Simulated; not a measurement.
Defect: Zr vacancy in ZrB2 (P6/mmm), neutral cell. The step: a nearby Zr atom hops onto the vacant site; the atom moves 3.09 Å along (0.00, -0.97, 0.00) of the unit cell; the moving atom starts with neighbours 4 B at 2.53, 4 B at 2.55, 4 B at 2.57; 2 Zr at 3.13, 2 Zr at 3.19, Zr at 3.25 Å and ends with 4 B at 2.53, 4 B at 2.55, 4 B at 2.57; 2 Zr at 3.13, 2 Zr at 3.19, Zr at 3.25 Å. DFT values are from the program (plane-wave PAW, 420 eV unless said) in a cell of 81 host sites, spin-restricted, static, with no finite-size correction. Forms of the defect that were not tried may lie lower. For the PBE band: the saddle point's order was not checked, and it lies on a symmetry element of the cell, where a band can be held.

```tsv
Level	Forward barrier (eV)	Cost of the band or of the saddle's single point
CHGNet universal potential (has no charge state), its own band	2.96	-
PBE, a 2×2×2 k-point mesh shifted by half a step along c, band relaxed	5.84	very roughly 70 core-minutes
PBE, a 3×3×3 k-point mesh shifted by half a step along c, same geometries	5.98	about 8 core-minutes (a rough figure)
r2SCAN at 500 eV, a 2×2×2 k-point mesh shifted by half a step along c, same geometries	___	roughly 4 core-minutes
```

**Question.** Some entries are withheld; supply them.

**Answer.** 
- r2SCAN at 500 eV, a 2×2×2 k-point mesh shifted by half a step along c, same geometries, Forward barrier (eV): 5.97

The program is a code for electronic structure.
